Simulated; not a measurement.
Results of PBEsol (plane waves, PAW) for CsCl-type TlI (high-temperature phase).

Run with plane-wave cutoff 520 eV, 8×8×8 k mesh, Fermi–Dirac smearing 0.01 eV, scalar-relativistic PAW data made under PBE.

Cell (measured lattice):

TlI is taken in the cubic space group Pm-3m (No. 221), the CsCl type structure, Pearson symbol cP2. Conventional cell: a = b = c = 4.205 Å, α = β = γ = 90.00°. Tl on 1a sees 8 I at 3.642 Å (cubic). I on 1b is surrounded by 8 Tl at 3.642 Å (cubic). (Neighbours: up to the widest gap in distance over summed covalent radii, below 1.35, at either atom; cation-cation and far metal-metal contacts left out.)

Task: Predict the band gap, smallest direct gap on the k points sampled and Γ–Γ gap.

Result: 
- band gap: 1.54 eV
- smallest direct gap on the k points sampled: 1.87 eV
- Γ–Γ gap: 6.68 eV

Note: cell and atoms aren't relaxed at this level (pressure -1.0 GPa).

Spin–orbit coupling is not included; with these elements it can move the gap by several tenths of an eV or more.

Static lattice: no zero-point or thermal effects.

Cost on a shared machine: around 8 core-seconds (rough).
